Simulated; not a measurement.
Consider a periodic stack without vacuum, rock-salt MgO (1 1 0) on beta Ga2O3 (0 0 1), 4 anions of the cut taken off so that formal charges cancel (film strained to the substrate, started from cuts of the bulks and a machine-learned relaxation; slabs Ga16O28 and Mg24O20, which can lie off the formulas): substrate slab Ga16O28, film Mg24O20, surface cells [[0, -1], [2, 0]] and [[0, -1], [3, -1]], film strained by -2.4 and +2.5 %, outermost planes O/O and MgO/MgO as cut, which need not be the usual terminations and can put a slab off its formula. Its start:

```
CELL_PARAMETERS angstrom
      3.08342     0.00000    -0.02202
      3.08342    12.45496    -0.18679
      1.59827     3.79400    24.29295
ATOMIC_POSITIONS crystal
  Ga 0.97862 0.87596 0.07879
  Ga 0.01229 0.36173 0.11077
  Ga 0.22122 0.11183 0.19922
  Ga 0.24938 0.60301 0.18642
  Ga 0.49265 0.84212 0.20571
  Ga 0.49601 0.33348 0.22906
  Ga 0.73786 0.14460 0.07757
  Ga 0.83083 0.59539 0.06043
  Ga 0.11261 0.68910 0.31277
  Ga 0.13147 0.18069 0.34220
  Ga 0.27140 0.91396 0.43706
  Ga 0.29032 0.44900 0.42552
  Ga 0.57145 0.67785 0.42869
  Ga 0.62190 0.20059 0.46420
  Ga 0.84201 0.95430 0.30864
  Ga 0.84552 0.45775 0.30532
  O  0.97225 0.87858 0.15729
  O  0.96963 0.37921 0.18217
  O  0.24521 0.10847 0.12424
  O  0.32221 0.57465 0.11386
  O  0.74724 0.02094 0.04533
  O  0.98999 0.44781 0.04300
  O  0.87861 0.22525 0.99622
  O  0.32114 0.62594 0.00644
  O  0.64095 0.18711 0.21267
  O  0.66364 0.68347 0.19588
  O  0.57020 0.79253 0.06404
  O  0.59176 0.28882 0.09482
  O  0.05970 0.70846 0.38668
  O  0.12849 0.20288 0.41639
  O  0.35458 0.91273 0.35760
  O  0.35790 0.42384 0.35407
  O  0.00237 0.81487 0.26452
  O  0.00988 0.30512 0.28667
  O  0.33739 0.98533 0.24941
  O  0.33969 0.48588 0.24791
  O  0.69000 0.98525 0.45515
  O  0.70780 0.52759 0.43825
  O  0.69239 0.60975 0.31134
  O  0.70976 0.10557 0.32938
  O  0.27467 0.55197 0.55494
  O  0.82474 0.13273 0.53249
  O  0.46657 0.77026 0.47901
  O  0.37438 0.33972 0.48252
  Mg 0.10083 0.17430 0.60671
  Mg 0.77033 0.53381 0.60928
  Mg 0.45516 0.85252 0.61886
  Mg 0.43908 0.39812 0.54984
  Mg 0.09805 0.72072 0.54949
  Mg 0.48772 0.00480 0.53976
  Mg 0.10600 0.15301 0.73370
  Mg 0.77428 0.48295 0.73742
  Mg 0.44468 0.81558 0.73932
  Mg 0.44187 0.33621 0.67214
  Mg 0.11561 0.66792 0.67644
  Mg 0.79535 0.00054 0.67346
  Mg 0.08842 0.11867 0.85890
  Mg 0.77029 0.44580 0.86653
  Mg 0.42687 0.78329 0.86061
  Mg 0.43302 0.30131 0.79956
  Mg 0.10694 0.62980 0.80151
  Mg 0.76472 0.96948 0.79602
  Mg 0.17056 0.06460 0.98348
  Mg 0.58621 0.38646 0.00310
  Mg 0.41971 0.77193 0.98066
  Mg 0.40809 0.25943 0.92754
  Mg 0.11283 0.59746 0.92754
  Mg 0.74975 0.93753 0.91628
  O  0.98411 0.87646 0.56159
  O  0.95990 0.34666 0.60231
  O  0.62126 0.69128 0.61592
  O  0.31499 0.01586 0.62029
  O  0.60380 0.17403 0.66896
  O  0.28340 0.49974 0.67488
  O  0.95425 0.83037 0.68197
  O  0.93676 0.31911 0.73475
  O  0.61407 0.64577 0.74078
  O  0.27374 0.98642 0.73704
  O  0.59495 0.13853 0.79588
  O  0.27089 0.46484 0.80245
  O  0.94114 0.79550 0.80113
  O  0.92503 0.28419 0.86372
  O  0.61101 0.61029 0.86849
  O  0.25783 0.95239 0.85453
  O  0.58075 0.10314 0.91844
  O  0.26967 0.42854 0.93081
  O  0.91428 0.76307 0.92132
  O  0.23490 0.92150 0.96744
```

The start was prepared with a machine-learned potential, and the result is one local minimum, with the in-plane cell held and forces under 0.04 eV/Å; the film can end far from its bulk form.

Computed with PBE (plane waves to 420 eV, PAW). No spin–orbit coupling; the runs are not spin-polarised; PBE gaps are too small against experiment. Its k-point mesh 8×2×1, Fermi–Dirac width 0.05 eV.

**Question.** Predict the relaxed interface.

**Answer.** The period is 24.33 Å. The heights between the nearest atoms of the two slabs at the two interfaces comes out as -0.35 and -0.18 Å (negative where the outermost atoms of the two slabs interlock) and the Mg–O contacts across the interfaces within 1.22 times the sum of covalent radii is 22, mean 2.14 Å. The Ga–Mg contacts across the interfaces within 1.22 times the sum of covalent radii comes out as 6, mean 2.94 Å.
